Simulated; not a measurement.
GaN, carrier doping

Base system: GaN (space group Pnma, No. 62; a = 6.065 Å, b = 3.295 Å, c = 5.409 Å).

Carriers are added at fixed cell with a uniform background; the Fermi–Dirac width is that of 300 K.

Calculations: PBE (PAW, no SOC).

Candidates:
(a) electrons 5.0×10^21 cm⁻³
(b) holes 5.0×10^21 cm⁻³
(c) holes 2.0×10^21 cm⁻³
(d) holes 7.0×10^21 cm⁻³
(e) electrons 2.0×10^21 cm⁻³

Before the change:

The gap between the host's bands is 1.61 eV.

Problem. Order them by gap between the host's bands, highest first.

Solution. (d) holes 7.0×10^21 cm⁻³ (1.86 eV), (b) holes 5.0×10^21 cm⁻³ (1.78 eV), (c) holes 2.0×10^21 cm⁻³ (1.67 eV), (e) electrons 2.0×10^21 cm⁻³ (1.54 eV), (a) electrons 5.0×10^21 cm⁻³ (1.44 eV)

Charged cell with a jellium background: band edges are those of the host's band count, and energies are not comparable with the neutral cell. Relaxations keep the symmetry of their start, so a distortion to a lower symmetry or another phase is not found. This is not the ambient-pressure structure of GaN.
